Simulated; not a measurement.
Base system: MgO in the rock salt structure (space group Fm-3m, No. 225).

```xyz
2
Lattice="0.0000 2.1269 2.1269 2.1269 0.0000 2.1269 2.1269 2.1269 0.0000" Properties=species:S:1:pos:R:3 pbc="T T T"
Mg     0.0000     0.0000     0.0000
O      2.1269     2.1269     2.1269
```

Cartesian axes are those of the cell as printed.

Calculations: PBE (PAW, without spin-orbit coupling).

Strains are applied to the cell and any free atomic positions relax.

One change was made to it. Results:

| quantity | base | after |
|---|---|---|
| valence-band top at Γ (three highest levels, from the VBM) | 0.00, 0.00, 0.00 eV | 0.00, -0.11, -0.21 eV |
| energy relative to the base (free energy F) | 0 meV/atom | +3.5 meV/atom |
| band gap | 4.46 eV | 4.35 eV |

Name the change that was made.
A) tensor shear ε_xy = +1.14 %
B) tensor shear ε_xy = +0.57 %
C) tensor shear ε_xy = +0.29 %
D) tensor shear ε_xy = +1.43 %

D, tensor shear ε_xy = +1.43 %. For comparison, the valence-band top at Γ in the other runs: tensor shear ε_xy = +0.57 % gives 0.00, -0.04, -0.08 eV; tensor shear ε_xy = +1.14 % gives 0.00, -0.09, -0.17 eV; tensor shear ε_xy = +0.29 % gives 0.00, -0.02, -0.04 eV.

No phonon test of stability was made.
